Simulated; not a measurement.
Method: PBEsol, PAW, cutoff 420 eV, no SOC.

One of the cells below gave these results:

The pressure comes out as -9.4 GPa and the band gap is zero.

Cell A:

```xyz
3
Lattice="3.0174 0.0000 0.0000 -1.5087 2.6246 0.0000 0.0000 0.0000 3.1851" Properties=species:S:1:pos:R:3 pbc="T T T"
Ti     0.0000     0.0000     0.0000
B      0.0000     1.7502     1.5925
B      1.5087     0.8744     1.5925
```

Cell B:

```xyz
3
Lattice="3.0801 -0.0017 -0.0311 -1.5415 2.5562 0.0218 -0.0328 0.0076 3.1383" Properties=species:S:1:pos:R:3 pbc="T T T"
Ti     0.0000     0.0000     0.0000
B     -0.0172     1.7026     1.5730
B      1.5231     0.8596     1.5559
```

Cell C:

```xyz
3
Lattice="3.1284 0.0000 0.0000 -1.5642 2.6131 0.0000 0.0000 0.0000 3.1851" Properties=species:S:1:pos:R:3 pbc="T T T"
Ti     0.0000     0.0000     0.0000
B      0.0000     1.7390     1.5925
B      1.5642     0.8742     1.5925
```

Question: Which cell is it?

Answer: Cell C, TiB₂ stretched by 3.7% along x, which lowers its space group from P6/mmm to Cmmm (No. 65). All three are strained cells of hexagonal TiB₂, held fixed while the atoms relaxed. The others: cell A has pressure -1.2 GPa and band gap zero; cell B has pressure 4.6 GPa and band gap zero.

For a metal this mesh is rough: anisotropic stresses are uncertain by several tenths of a GPa, and small strain energies follow. Each relaxation kept the symmetry of its starting cell; stability was not tested. No spin polarisation for TiB2.
